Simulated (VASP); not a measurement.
# PbO2: transverse stress against strain

PbO2 (rutile, P4_2/mnm, 14.201 Å³/atom and stress up to 0.13 GPa in the relaxed cell, c along z) under a strain ε along c (axis z), the other axes held. PBEsol in VASP (plane waves, PAW), 600 eV, 10×10×14 Γ-centred mesh, Gaussian smearing 0.05 eV; ions are relaxed, or left where forces stay under 0.02 eV/Å, within the symmetry of each cell. Stress is positive for a compressed cell.

Here s stands for strain and y for stress xx.

| strain (%) | stress xx (GPa) |
|---|---|
| -3.00 | ? |
| -1.50 | 1.98 |
| -1.00 | 1.35 |
| 0.00 | 0.13 |
| 1.50 | -1.56 |

The 4 complete rows are fitted with a straight line, y against s. Means: s -0.25000, y 0.475. About the means, the sum of products is -6.1850 and the sum of squares of s is 5.2500; the slope is their ratio. Least squares gives y = 0.180 - 1.1781·s. Residuals (row less fit): 0.033, -0.008, -0.050, 0.027; standard error 0.047 (degrees of freedom: 2). The slope gives the elastic constant C13 = about 120 GPa.

Problem. Estimate the missing y (s = -3.00); what did the run itself give?

Solution. y = 0.180 - 1.1781 × (-3.0) = 3.714 GPa. The calculation gives 3.94 GPa, 0.226 GPa above the prediction (4.1 % of the range of y in the table). The row lies outside the fitted rows, so this is an extrapolation. From the scatter of the fitted rows alone, a prediction at this place has a standard error of 0.077 GPa, so the miss is 2.9 times that.

A polynomial of degree 2 through the 9 other runs of the series gives 3.95 there, so most of the miss is curvature that the fit leaves out. In a metal these values are sensitive to mesh and smearing; energies are taken to zero smearing, stresses follow the free energy. Spin-orbit coupling is left out, which can shift these values for the heavy elements here. Rows are the converged runs of the series near zero and its far end, less any whose ions stayed unrelaxed beside relaxed ones; series whose fitted rows scatter by over a few per cent of the range, as at a crossing or softening among them, aren't shown in this form. Most that stay on the fit to the last digits aren't either.
